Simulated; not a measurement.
**BAs under a change: 4 layers**

Base system: BAs in the zinc blende structure (space group F-43m, No. 216; a = 4.8093 Å). Axes: x, y, z lie along the cube axes.

One thing is altered: a free-standing slab of 4 layers (8 atoms, 2 a layer) is cut normal to [110], with 15 Å of vacuum and the in-plane cell held at bulk.

All numbers come from an electronic-structure code, PBE, PAW, cutoff 420 eV, no spin-orbit coupling. Settings: 10×7×1 k-points, 0.05 eV Fermi–Dirac smearing, for the changed cell.

```json
[
 {"quantity": "shortest interatomic distance", "base": "2.083 Å", "changed": "2.008 Å", "shift": "-0.075 Å"},
 {"quantity": "band gap", "base": "1.21 eV", "changed": "0.48 eV", "shift": "-0.73 eV"},
 {"quantity": "gap character", "base": "–", "changed": "indirect, Γ → Γ–X (88 % along)", "shift": "–"},
 {"quantity": "valence-band top at Γ (three highest levels, from the VBM)", "base": "0.00, 0.00, 0.00 eV", "changed": "0.00, -0.35, -0.71 eV", "shift": "–"},
 {"quantity": "excess energy per area of both faces (slab less bulk energy over the cell's area: twice a surface energy)", "base": "–", "changed": "2.89 J/m²", "shift": "–"},
 {"quantity": "change of the spacing d12 from its bulk value of 1.700 Å", "base": "–", "changed": "-6.9 %", "shift": "–"},
 {"quantity": "change of the spacing d23 from its bulk value of 1.700 Å", "base": "–", "changed": "+1.6 %", "shift": "–"}
]
```

Final structure:

```yaml
crystal:
  lattice:
    - [3.40072, 0.00000, 0.00000]
    - [0.00000, 4.80934, 0.00000]
    - [0.00000, 0.00000, 20.10108]
  atoms:
    - { symbol: As, position: [0.75000, 0.49903, 0.36440] }
    - { symbol: B, position: [0.25000, 0.29114, 0.39213] }
    - { symbol: As, position: [0.25000, 0.97750, 0.45804] }
    - { symbol: B, position: [0.75000, 0.73233, 0.45600] }
    - { symbol: As, position: [0.75000, 0.47750, 0.54196] }
    - { symbol: B, position: [0.25000, 0.23233, 0.54400] }
    - { symbol: As, position: [0.25000, 0.99903, 0.63560] }
    - { symbol: B, position: [0.75000, 0.79114, 0.60787] }
```

Cost of the whole job for the changed cell (relaxation, final SCF and bands): about 3 core-minutes (a rough figure).

The excess energy carries the mismatch between the slab's and the bulk's meshes. Whether these cells are dynamically stable was not tested. Labels are those of the standard path for the cell's own space group.
